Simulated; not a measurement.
Here is the system:

End structure of the (22-41) surface of hcp Zn in its 1x1 cell, outermost plane spacing 0.33 Å in the ideal cut:

```xyz
33
Lattice="4.5700 0.0000 0.0000 2.2850 10.2359 0.0000 0.0000 0.0000 26.5000" Properties=species:S:1:pos:R:3 pbc="T T T"
Zn     3.5423     8.4081     8.4737
Zn     4.7734     6.0142     8.8806
Zn     4.6633     3.3181     8.7668
Zn     0.0368     0.5877     9.1036
Zn     5.8270     8.4803     9.1762
Zn     2.5815     6.5440    10.3396
Zn     2.3762     4.5456     8.7590
Zn     2.4294     1.9992     8.9862
Zn     4.4175    10.2101    10.6038
Zn     5.0076     7.4803    11.4589
Zn     3.9780     4.5463    11.2298
Zn     0.7620     2.3554    11.1443
Zn     6.6613     9.9549    11.8683
Zn     2.8613     7.2873    12.7967
Zn     1.6945     4.6636    12.5354
Zn     2.9672     2.1499    12.3866
Zn     4.3617     9.6360    13.2390
Zn     5.2489     6.9271    14.1138
Zn     3.9827     4.4117    13.9958
Zn     0.5745     1.7335    13.6928
Zn     6.6560     9.3424    14.6079
Zn     3.0420     6.7531    15.3677
Zn     1.7035     4.5468    15.2864
Zn     2.7198     1.5797    15.0302
Zn     4.4165     9.1105    15.8954
Zn     4.7141     7.0894    17.5321
Zn     4.6545     4.5370    17.7301
Zn     0.2917     2.5461    16.1318
Zn     5.8213    10.8451    17.3214
Zn     2.3225     8.5056    17.4205
Zn     2.3777     5.7742    17.7395
Zn     2.4856     3.0674    17.6083
Zn     1.2507     0.6888    18.0278
```

Slab: 33 atoms, 10.5 Å thick at the start (thin: gaps and levels are the slab's own); k 9x4x1, smearing 0.1 eV, dipole-corrected; single point; no symmetry held, on the structure that PBE left; no spin, no spin-orbit, no U.

### Question
Estimate the work function of the top face that r2SCAN, at the PBE geometry returns for this input.

### Answer
4.26 eV
